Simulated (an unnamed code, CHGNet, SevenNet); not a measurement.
**TaSe2 (P6₃/mmc, No. 194; undistorted forms, which take a superstructure on cooling): cells of two polytypes, 4Hb and 2H**

| level (code) | equilibrium lattice constant a (Å) | c axis length (Å) |
|---|---|---|
| CHGNet 0.3.0, 4Hb (four layers per cell) | 3.481 | 27.078 |
| SevenNet-0, 4Hb (four layers per cell) | 3.482 | 27.408 |
| PBE-D3(BJ) (unnamed code), 2H (two layers per cell) | 3.425 | 12.366 |

The unnamed code's density-functional and Hartree–Fock values are scalar-relativistic unless marked +SOC, with PAW data made under PBE.

The c axis spans four layers in 4Hb and two in 2H, so most of the gap in c between the rows comes from the stacking, not the level. 4Hb alternates octahedral and trigonal-prismatic layers, while 2H has only prismatic ones, so the a values don't compare levels alone either.

Static lattice: no zero-point or thermal effects.

The unnamed code is a quantum-chemistry and plane-wave program.
